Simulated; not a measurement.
The starting structures come from a database of crystals and need not be the phases stable at ambient conditions.

 Where the default PAW files enter, the runs use the earlier of the program's two default sets.

## Evanescent states of LaBr3 (P6_3/m, not sure to be the ambient phase, 8 atoms a cell, 31.7 Å³ an atom) along the normal of (100)

Method: r2SCAN (plane waves, PAW).

No gap correction and no spin-orbit coupling.

Energies count from the valence-band top; κ is the least over a 8×4 mesh across the current.

```json
[
 {"E (eV)": "0.09", "κ (1/Å)": "0.100", "where": "Γ"},
 {"E (eV)": "0.26", "κ (1/Å)": "0.168", "where": "Γ"},
 {"E (eV)": "0.42", "κ (1/Å)": "0.211", "where": "Γ"},
 {"E (eV)": "0.59", "κ (1/Å)": "0.242", "where": "Γ"},
 {"E (eV)": "0.77", "κ (1/Å)": "0.267", "where": "Γ"},
 {"E (eV)": "0.94", "κ (1/Å)": "[?]", "where": "Γ"},
 {"E (eV)": "1.10", "κ (1/Å)": "[?]", "where": "Γ"},
 {"E (eV)": "1.27", "κ (1/Å)": "[?]", "where": "Γ"},
 {"E (eV)": "1.45", "κ (1/Å)": "[?]", "where": "Γ"},
 {"E (eV)": "1.61", "κ (1/Å)": "[?]", "where": "Γ"},
 {"E (eV)": "1.78", "κ (1/Å)": "[?]", "where": "Γ"},
 {"E (eV)": "1.96", "κ (1/Å)": "[?]", "where": "Γ"},
 {"E (eV)": "2.12", "κ (1/Å)": "[?]", "where": "Γ"},
 {"E (eV)": "2.29", "κ (1/Å)": "[?]", "where": "Γ"},
 {"E (eV)": "2.46", "κ (1/Å)": "[?]", "where": "Γ"},
 {"E (eV)": "2.63", "κ (1/Å)": "0.366", "where": "Γ"},
 {"E (eV)": "2.81", "κ (1/Å)": "0.366", "where": "Γ"},
 {"E (eV)": "2.98", "κ (1/Å)": "0.366", "where": "Γ"},
 {"E (eV)": "3.15", "κ (1/Å)": "0.366", "where": "Γ"},
 {"E (eV)": "3.31", "κ (1/Å)": "0.361", "where": "Γ"},
 {"E (eV)": "3.48", "κ (1/Å)": "0.279", "where": "Γ"}
]
```

**Question.** Complete the blanks.

**Answer.** 
- 0.94, κ (1/Å): 0.287
- 1.10, κ (1/Å): 0.303
- 1.27, κ (1/Å): 0.317
- 1.45, κ (1/Å): 0.329
- 1.61, κ (1/Å): 0.338
- 1.78, κ (1/Å): 0.346
- 1.96, κ (1/Å): 0.353
- 2.12, κ (1/Å): 0.358
- 2.29, κ (1/Å): 0.362
- 2.46, κ (1/Å): 0.364
